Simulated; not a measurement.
Cell and atoms of amorphous germanium oxide (Ge40O80): The frame is taken from the quench, at a set temperature of 300 K (mean kinetic temperature of the stretch 316 K), run with the CHGNet potential and a short-range wall. O atoms were pushed apart under 1.9 Å during the dynamics, to hinder bonds among them. The volume is set by the preparation, not predicted. It is a model cell: composition and starting density were chosen by hand, and all elements were melted together. The stretch lasted under a few ps.

```
GeO2
1.0
   12.12772     0.00000     0.00000
    0.00000    12.12772     0.00000
    0.00000     0.00000    12.12772
Ge O
40 80
Direct
  0.73408   0.59259   0.41854
  0.95691   0.00196   0.25202
  0.46733   0.31788   0.67653
  0.00606   0.18484   0.71185
  0.27491   0.18821   0.78202
  0.73113   0.86924   0.95326
  0.70637   0.39843   0.08912
  0.56567   0.94838   0.42033
  0.91419   0.06709   0.91712
  0.86717   0.30986   0.87702
  0.36402   0.81097   0.30555
  0.33910   0.05578   0.35269
  0.33335   0.50168   0.19010
  0.90331   0.65457   0.25842
  0.40405   0.70711   0.05465
  0.03588   0.55274   0.91894
  0.69978   0.96497   0.19105
  0.15905   0.64497   0.33230
  0.17611   0.78305   0.90939
  0.95683   0.42726   0.11802
  0.16359   0.05043   0.57580
  0.59046   0.17492   0.05885
  0.95210   0.91560   0.50266
  0.39556   0.25854   0.20965
  0.00109   0.26145   0.34385
  0.88886   0.41221   0.52629
  0.35383   0.72594   0.73171
  0.80020   0.51726   0.74744
  0.73488   0.98130   0.63273
  0.35354   0.52629   0.62788
  0.10760   0.00137   0.04678
  0.80899   0.73231   0.61099
  0.81330   0.64627   0.02706
  0.12618   0.43951   0.50060
  0.65561   0.18421   0.78979
  0.55984   0.43997   0.30925
  0.34717   0.06966   0.00045
  0.58722   0.42078   0.86205
  0.12885   0.34232   0.89847
  0.48575   0.86875   0.88919
  0.92588   0.51046   0.24227
  0.82653   0.03827   0.18517
  0.70589   0.32201   0.82136
  0.11729   0.47845   0.83044
  0.94519   0.90464   0.36175
  0.75457   0.84988   0.68575
  0.43278   0.75867   0.18725
  0.03750   0.71647   0.28281
  0.23163   0.77976   0.77652
  0.89300   0.27228   0.72484
  0.99259   0.08742   0.03350
  0.57436   0.38933   0.00519
  0.76626   0.67773   0.30744
  0.70845   0.54681   0.04073
  0.66435   0.46198   0.21239
  0.61558   0.98152   0.55143
  0.87043   0.64563   0.71301
  0.41364   0.93990   0.99352
  0.08780   0.43968   0.02580
  0.01552   0.42901   0.59774
  0.46565   0.36773   0.81325
  0.69131   0.85926   0.09553
  0.24052   0.44252   0.58617
  0.77833   0.43004   0.62114
  0.49484   0.73954   0.94679
  0.48151   0.06812   0.39594
  0.11788   0.32262   0.41229
  0.73428   0.07186   0.74752
  0.65618   0.52690   0.78112
  0.62001   0.92364   0.87689
  0.48842   0.82473   0.39460
  0.05736   0.69129   0.89097
  0.22876   0.08132   0.07893
  0.31578   0.36441   0.14701
  0.86904   0.53977   0.44271
  0.69229   0.25401   0.12115
  0.87274   0.72715   0.13359
  0.84985   0.01530   0.54221
  0.88738   0.45994   0.84227
  0.26315   0.28590   0.90060
  0.84479   0.36743   0.03528
  0.26343   0.74307   0.02500
  0.47462   0.43768   0.59606
  0.00696   0.11651   0.33607
  0.91740   0.77420   0.52516
  0.37943   0.58689   0.77786
  0.43694   0.18303   0.08144
  0.63422   0.48601   0.42691
  0.08808   0.92291   0.56056
  0.86037   0.93502   0.93727
  0.30938   0.18173   0.28934
  0.57236   0.16565   0.91359
  0.13011   0.25313   0.76055
  0.26036   0.73991   0.37216
  0.82091   0.17639   0.92495
  0.70667   0.67857   0.53998
  0.35702   0.09266   0.86451
  0.88228   0.30788   0.42467
  0.30346   0.93562   0.26434
  0.97849   0.05984   0.78901
  0.34519   0.24818   0.66292
  0.43053   0.51499   0.30124
  0.27789   0.06167   0.48159
  0.50232   0.30263   0.30429
  0.67719   0.94683   0.33538
  0.57674   0.21859   0.67051
  0.34285   0.66378   0.58676
  0.76075   0.73057   0.91536
  0.59758   0.04966   0.13092
  0.21643   0.05784   0.70821
  0.11163   0.57645   0.44871
  0.06170   0.93661   0.16485
  0.45080   0.84055   0.74406
  0.13909   0.92511   0.92834
  0.04423   0.14700   0.56994
  0.93432   0.55761   0.02824
  0.00606   0.27155   0.92499
  0.98898   0.30580   0.20131
  0.20036   0.55295   0.22057
  0.38686   0.56401   0.06799
```

These are PBE, scalar-relativistic without spin-orbit coupling (plane waves to 420 eV, PAW) values and carry that method's errors. Sampling: the zone centre alone; Fermi-Dirac width 0.02 eV; no spin polarisation.

**Question.** What static pressure (without the ions' kinetic part) does the frame have on this sampling and cutoff?

**Answer.** 1.24 GPa

**Question.** Predict the force on each atom.

**Answer.** 
```tsv
atom	Fx	Fy	Fz
Ge1	0.44	-0.44	1.91
Ge2	-0.12	0.22	0.36
Ge3	1.01	-0.88	-0.20
Ge4	0.87	-0.79	-0.85
Ge5	-1.36	-0.49	-1.58
Ge6	0.77	-0.12	0.11
Ge7	-1.76	1.30	-1.16
Ge8	-1.81	0.47	0.61
Ge9	-0.91	0.22	-0.97
Ge10	0.76	-0.42	-0.61
Ge11	2.37	0.10	0.14
Ge12	0.67	-0.88	0.46
Ge13	0.43	0.58	-0.42
Ge14	1.30	0.26	-0.49
Ge15	-1.31	-0.40	0.62
Ge16	0.41	-0.98	1.11
Ge17	0.28	1.06	0.85
Ge18	-1.47	-0.08	-1.24
Ge19	-0.29	-0.72	0.91
Ge20	1.88	-0.77	1.41
Ge21	-0.90	0.11	-0.40
Ge22	0.67	-0.19	-0.85
Ge23	0.20	0.01	1.29
Ge24	0.40	1.47	-0.27
Ge25	-0.93	1.27	-0.65
Ge26	-0.97	1.23	-0.14
Ge27	1.80	-1.37	-1.97
Ge28	-1.45	0.44	-3.49
Ge29	0.85	0.20	-1.24
Ge30	0.75	-0.23	1.18
Ge31	0.06	0.39	0.54
Ge32	2.60	2.12	2.41
Ge33	-1.63	0.39	0.46
Ge34	-0.64	0.38	0.37
Ge35	-0.43	0.14	0.71
Ge36	-0.44	-0.08	-0.15
Ge37	0.94	0.38	0.94
Ge38	1.85	0.61	0.80
Ge39	0.12	0.68	-0.86
Ge40	0.66	1.34	-2.10
O41	0.16	-0.85	-1.44
O42	1.16	-0.56	0.57
O43	0.42	0.21	0.74
O44	0.83	-0.93	-1.22
O45	-0.10	0.53	-2.42
O46	0.35	-1.00	0.36
O47	0.08	-0.07	0.05
O48	0.16	-0.71	0.35
O49	-1.11	0.66	0.32
O50	-0.13	-0.08	0.60
O51	1.43	0.23	0.51
O52	0.77	0.28	-0.46
O53	-0.27	0.43	0.09
O54	0.83	0.63	-0.71
O55	-0.24	-0.21	1.22
O56	-0.54	-0.09	0.35
O57	-0.96	-1.20	0.32
O58	-0.33	-0.15	0.89
O59	-0.39	0.18	0.76
O60	0.08	-0.14	-0.73
O61	-0.33	0.19	0.23
O62	-0.02	-0.99	-0.48
O63	1.30	0.03	0.51
O64	0.48	0.74	0.68
O65	-0.02	-1.63	0.88
O66	-0.62	-0.71	-0.83
O67	0.46	0.21	-0.37
O68	0.07	-0.24	-0.33
O69	-0.55	0.10	1.00
O70	0.02	0.08	0.03
O71	-1.21	0.14	-0.20
O72	0.62	1.46	0.57
O73	-0.26	-0.07	-0.01
O74	0.38	-0.71	0.46
O75	-0.12	-0.50	0.72
O76	-0.55	-0.55	0.51
O77	-0.21	0.25	-0.47
O78	-0.36	-0.38	0.74
O79	0.95	-0.19	1.13
O80	0.37	-0.08	0.87
O81	-0.20	-0.09	0.33
O82	-1.10	0.64	-1.16
O83	-1.12	1.01	-0.31
O84	0.20	-0.24	-0.51
O85	0.16	0.37	0.29
O86	-0.32	-0.59	-0.94
O87	-0.28	-0.28	0.40
O88	-0.69	0.15	-0.19
O89	0.02	0.37	-0.46
O90	-0.95	-0.57	0.07
O91	-1.02	-0.63	0.03
O92	0.43	-0.55	-0.42
O93	0.12	-0.07	-0.59
O94	-0.15	-0.47	0.21
O95	-1.74	0.01	-0.13
O96	-3.08	-1.95	-2.57
O97	-0.12	0.85	-2.12
O98	0.38	-0.57	-0.15
O99	0.38	2.05	0.86
O100	0.61	0.24	-0.76
O101	-1.13	-0.96	0.74
O102	0.13	0.17	-0.12
O103	-1.25	-0.24	0.78
O104	0.00	-0.32	-0.75
O105	1.62	-0.28	-1.95
O106	-0.25	0.13	-0.02
O107	0.06	1.61	0.30
O108	0.59	-0.49	0.82
O109	-0.32	0.12	0.09
O110	0.80	0.77	0.77
O111	0.28	-0.75	0.19
O112	-0.59	-0.34	1.76
O113	-0.48	-0.45	1.13
O114	0.08	-0.95	-0.18
O115	0.55	0.04	1.03
O116	0.21	1.34	-1.24
O117	-0.85	0.10	0.03
O118	0.19	-0.21	0.36
O119	0.20	0.55	0.87
O120	0.33	-0.37	0.16
```
(forces in eV/Å)
